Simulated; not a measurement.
Band offsets of CdSe less MgSe at a (001) junction, both in the zinc blende type (MgSe and CdSe held in this type, which need not be the stable form) on the lattice of InP, plain interfaces, from a 6/6 superlattice relaxed at PBE. Every level ran on that geometry; hybrids on coarser meshes.

Levels used, each named beside its values: PBE (plane waves to 420 eV, PAW); HSE06 (plane waves to 420 eV, PAW). Geometries and values that name no level are of the first. Spin–orbit coupling is left out; PBE gaps are too small against experiment. Its k-point mesh 6×6×1, Fermi–Dirac width 0.01 eV. HSE06 ran on meshes of its own (5×5×4, 5×5×3, 4×4×1); its edges and gaps are taken over the mesh and over extra points off it, mostly where PBE has its edges.

```
level                     valence offset (eV)  conduction offset (eV)  alignment
------------------------  -------------------  ----------------------  ---------
PBE                                     +0.79                       –          –
HSE06 edges, PBE line-up                  [?]                     [?]        [?]
HSE06                                     [?]                     [?]          –
```

### Question
Complete the blanks.

### Answer

- HSE06 edges, PBE line-up, valence offset (eV): +0.87
- HSE06 edges, PBE line-up, conduction offset (eV): -1.30
- HSE06 edges, PBE line-up, alignment: type I
- HSE06, valence offset (eV): +0.85
- HSE06, conduction offset (eV): -1.32

Against the last row, PBE's valence offset differs by -0.06 eV (PBE less that row).
